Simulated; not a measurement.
## SnO: stacking variants

The parent structure is SnO in the litharge type structure (space group P4/nmm, No. 129; a = 3.7701 Å, c = 4.5599 Å; layered, stacked along the Cartesian z axis).

Each stacking is fully relaxed; a/√3 is a third of the long diagonal of a hexagonal layer's cell, and shifts in brackets are in units of the in-plane vectors.

Levels (PAW): PBEsol-D3(BJ) (420 eV, no spin-orbit coupling); r2SCAN (500 eV, without spin-orbit coupling); HSE06 (420 eV, no SOC).

Band gaps by level, all at the geometries relaxed with PBEsol-D3(BJ):

```json
[
 {"case": "base", "PBEsol-D3(BJ)": "zero", "r2SCAN": "zero", "HSE06": "–"},
 {"case": "one layer a cell, next layer shifted by [1/2, 0], start Cmcm", "PBEsol-D3(BJ)": "0.47 eV", "r2SCAN": "0.62 eV", "HSE06": "0.97 eV"},
 {"case": "one layer a cell, next layer shifted by [1/2, 1/2], start I4/mmm", "PBEsol-D3(BJ)": "1.96 eV", "r2SCAN": "2.21 eV", "HSE06": "2.72 eV"}
]
```

The gaps don't show the effect of the shift alone: in both shifted stackings the layers relaxed to a wider spacing than in the parent, and with the shift [1/2, 0] their square net also became clearly rectangular. Single points use the geometry relaxed with PBEsol-D3(BJ). HSE06 was sampled on its mesh, a few special points and the semilocal edge points, so its gap is an upper bound. No phonon test of stability was made. All final runs are without spin polarisation. A zero or small gap of SnO can be the functional's error rather than a property of the material.
